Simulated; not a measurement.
The parent structure is PbTe in the rock salt structure (space group Fm-3m, No. 225; a = 6.569 Å).

(Cell as relaxed with PBE.)

Levels (PAW): PBE (420 eV, no spin-orbit coupling); PBEsol (420 eV, no SOC).

Each level relaxes its own structure.

```json
[
 {"base": "volume per atom", "PBE": "35.43 Å³", "PBEsol": "33.42 Å³"},
 {"base": "lattice parameter a", "PBE": "6.569 Å", "PBEsol": "6.442 Å"},
 {"base": "band gap", "PBE": "0.83 eV", "PBEsol": "0.65 eV"}
]
```

It is then changed as follows: a hydrostatic pressure of 3 GPa.

```tsv
quantity	PBE	PBEsol
band gap	0.69 eV	0.51 eV
electron mass (principal values)	0.10, 0.10, 0.27 mₑ (at L)	0.096, 0.096, 0.22 mₑ (at L)
volume per atom	33.15 Å³	31.53 Å³
```

PBE's band gap lies 0.186 eV above PBEsol's; PBE's volume per atom lies 1.62 Å³ above PBEsol's (5.1 %). Neither level is exact; PBEsol is the comparison here, not a measurement.

With Pb and Te present, leaving out spin-orbit coupling can change the band edges. Load acts through the strain it causes; cell and atoms are relaxed under it. Effective masses come from finite differences of ±0.01 Å⁻¹. No phonon test of stability was made.
